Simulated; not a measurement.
GeTe (R3m), r2SCAN with spin-orbit coupling, rigid bands. Band gap 0.47 eV, N_c = 1.53e19 cm⁻³ and N_v = 2.35e19 cm⁻³ at 300 K, conductivity masses along y (a = (2.09, 1.21, 3.69) Å; b = (-2.09, 1.21, 3.69) Å; c = (0.00, -2.42, 3.69) Å) of 0.334 mₑ (electrons) and 0.195 mₑ (holes). Take k_BT = 0.02585 eV.

Problem. What thermal injection velocity √(2k_BT/πm) limits a ballistic channel along the direction named?

Solution. 9.31e6 cm/s for electrons and 1.22e7 cm/s for holes, a ratio of √(m_h/m_e) = 0.764, for dilute carriers.

Problem. A film of it is 5 nm thick, with its normal along the direction named. Estimate the confinement energies in an infinite well.

Solution. ħ²π²/(2m t²) = 0.376 eV·nm²/(m/mₑ × t²) gives 45.0 meV for electrons and 77.1 meV for holes, so the gap would widen to about 0.59 eV. Finite barriers and nonparabolic bands lower this, and with several valleys or bands the heaviest mass along the normal sets the lowest level, not this average.

Problem. Find the intrinsic carrier density and the intrinsic Fermi level.

Solution. n_i = √(N_c N_v) exp(−E_g/2k_BT) = 1.90e19 × exp(−9.09) = 2.1e15 cm⁻³. The level lies (k_BT/2) ln(N_v/N_c) = 6 meV from mid-gap (positive towards the conduction band). Each 0.1 eV added to the gap lowers n_i by a factor of 6.9.

Rigid bands with the computed gap; masses take one relaxation time for all states.
